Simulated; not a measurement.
Take SiO2 in the CdI2 type structure (space group P-3m1, No. 164; a = 2.670 Å, c = 4.509 Å; a hypothetical phase, not in the database extracts checked; layered, stacked along the Cartesian z axis) as the base.

It is then changed as follows: the layers are restacked (two layers a cell, second shifted by a/√3 one way, start P-3m1; a/√3 is a third of the long diagonal of a hexagonal layer's cell, and shifts in brackets are in units of the in-plane vectors) and relaxed.

Levels (PAW, earlier PAW set): PBEsol-D3(BJ) (420 eV, no SOC); r2SCAN (500 eV, scalar-relativistic without spin-orbit coupling); HSE06 (420 eV, no spin-orbit coupling).

One geometry, relaxed with PBEsol-D3(BJ), under each level:

| level | band gap |
|---|---|
| PBEsol-D3(BJ) | 6.32 eV |
| r2SCAN | ___ |
| HSE06 | 8.38 eV |

Give the withheld r2SCAN results.


- r2SCAN, band gap: 7.24 eV

Single points use the geometry relaxed with PBEsol-D3(BJ). The hybrid gap comes from the SCF mesh plus the semilocal run's edge points and a few special points and is an upper bound. No phonon test of stability was made.
